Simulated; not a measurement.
Start from SrHfO₃ (space group I4/mcm, No. 140; a = 5.714 Å, c = 8.271 Å; a cell from a computed database, its experimental status unchecked).

Calculations: PBEsol (plane waves to 420 eV, PAW, no spin-orbit coupling).

For the base:

The density comes out as 7.72 g/cm³ and the c/a ratio is 1.447.

It is then changed as follows: cell and atoms relaxed at a pressure of 7.5 GPa.

**Question.** Predict the new density and c/a ratio.

**Answer.** The density goes up by 0.342 g/cm³, from 7.72 g/cm³ to 8.07 g/cm³; the c/a ratio rises by 0.011 to 1.458.

Load acts through the strain it causes; cell and atoms are relaxed under it. No phonon test of stability was made. No other phases were tried under pressure.

The program is a code for electronic structure.
